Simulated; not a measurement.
This concerns the energy of the reaction as written. Reaction: 1/6 cell B → cell A. The sign is products less reactants.

Cell A: a sheet of composition CsAu built on Au (fcc, Fm-3m) (110), with 1 atoms on that crystal's sites, 2 atoms, rectangular cell of 4.16 × 5.88 Å (24.5 Å²), symmetry Pmmm within 0.02 Å, 0.0 Å thick under 16 Å of vacuum, in-plane vectors held at the crystal's; planes from bottom to top: CsAu, all atoms in one plane; foreign atoms: Cs bound to 4 Au at 3.60 Å; spin state with PBE: run without spin, k-point mesh 11×8×1.
```
AuCs
1.0
    4.15816     0.00000     0.00000
    0.00000     5.88052     0.00000
    0.00000     0.00000    16.00000
Cs Au
1 1
Direct
  0.00000   0.00000   0.50000
  0.50000   0.50000   0.50000
```

Cell B: a stack of composition Cs6Au6 on the in-plane vectors of Au (fcc, Fm-3m) (110), but not a cut of that crystal, 12 atoms, rectangular cell of 4.16 × 5.88 Å (24.5 Å²), symmetry Pmma within 0.02 Å, 16.0 Å thick under 15 Å of vacuum, so it may be strained; planes from bottom to top: CsAu × 6; foreign atoms: two times Cs bound to 6 Au at 3.60–3.74 Å; two times Cs bound to 8 Au at 3.60–3.83 Å; two times Cs bound to 8 Au at 3.60–3.86 Å; a model cell; spin state with PBE: run without spin, k-point mesh 11×8×1.
```yaml
crystal:
  lattice:
    - [4.15816, 0.00000, 0.00000]
    - [0.00000, 5.88052, 0.00000]
    - [0.00000, 0.00000, 30.70131]
  atoms:
    - { symbol: Cs, position: [0.00000, 0.00000, 0.23971] }
    - { symbol: Au, position: [0.50000, 0.50000, 0.24490] }
    - { symbol: Cs, position: [0.00000, 0.50000, 0.34545] }
    - { symbol: Au, position: [0.50000, 0.00000, 0.34100] }
    - { symbol: Cs, position: [0.00000, 0.00000, 0.44687] }
    - { symbol: Au, position: [0.50000, 0.50000, 0.45030] }
    - { symbol: Cs, position: [0.00000, 0.50000, 0.55313] }
    - { symbol: Au, position: [0.50000, 0.00000, 0.54970] }
    - { symbol: Cs, position: [0.00000, 0.00000, 0.65455] }
    - { symbol: Au, position: [0.50000, 0.50000, 0.65900] }
    - { symbol: Cs, position: [0.00000, 0.50000, 0.76029] }
    - { symbol: Au, position: [0.50000, 0.00000, 0.75510] }
```

Plane-wave PAW calculations with the program, its PAW set soft_1, cutoff 420 eV, 500 eV for r2SCAN. The structures are at rest with PBE, within the held lattices; other levels are single points on them. Neutral cells; Fermi-Dirac smearing of at most 0.10 eV in the solids, energies taken to zero width. The lattices are those relaxed with PBE or held as stated, so at other levels the solids can be strained, which adds to the spread. A dispersion term (D3(BJ), or D4 for r2SCAN) was computed beside these levels and is taken off wherever the name lacks it. Space groups of crystals are read within 0.01 Å. Static lattices, no vibrational contributions. Cells are local rest points, mostly with their start's symmetry. Spin-orbit coupling is left out. No correction for cell size. Cell A has symmetry Pmmm within 0.02 Å and got no random move, so less symmetric positions, which may lie lower, weren't tried. Cell B has symmetry Pmma within 0.02 Å and got no random move, so less symmetric positions, which may lie lower, weren't tried.

Problem. Estimate the value that r2SCAN returns for this input.

Solution. 0.55 eV, for 1/6 cell B → cell A.

Problem. List the value at the remaining levels and say how far they part.

Solution. 
```tsv
Method	value (eV)	less r2SCAN
PBE	0.38	-0.17
```

The levels shown span 0.17 eV, from PBE (0.38) to r2SCAN (0.55).
